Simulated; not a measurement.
Subject: the surface energy of the Rh(111) slab, the mean of its two faces. Reaction: 7 Rh (fcc) → cell A.

A: a slab of Rh (fcc, Fm-3m) cut along (111), 7 atoms, hexagonal cell of 2.71 Å (6.4 Å²), symmetry P-3m1, 13.2 Å thick under 16 Å of vacuum, in-plane vectors held at the crystal's; planes from bottom to top: Rh × 7; all atoms within 0.5 Å of the crystal's sites, so no reconstruction; spin state with PBE: run without spin.

Method: PAW, neutral cells at 0 K with nuclei at rest, on structures from PBE. The program runs with its PAW set soft_1. Other levels take these structures. The lattices are those relaxed with PBE, so at other levels the solids can be strained, which adds to the spread. A dispersion term (D3(BJ), or D4 for r2SCAN) was computed beside these levels and is taken off wherever the name lacks it.

Measured surface energy, not of this face alone: 2.70 J/m² (liquid surface tension extrapolated to 0 K by a phenomenological method; average over faces; as tabulated in Patra and co-workers, 2017, arXiv:1702.08515). It is no value for one ideal face, so it sets the scale and ranks no level.

What do the levels (PBE, LDA, PBEsol, RPBE, r2SCAN) give beside the measured value?


```
Method  computed (J/m²)  computed less measured
------  ---------------  ----------------------
PBE                2.05                   -0.65
LDA                2.63                   -0.07
PBEsol             2.45                   -0.25
RPBE               1.81                   -0.89
r2SCAN             2.28                   -0.42
```

The levels span 0.82 J/m², from RPBE (1.81) to LDA (2.63).
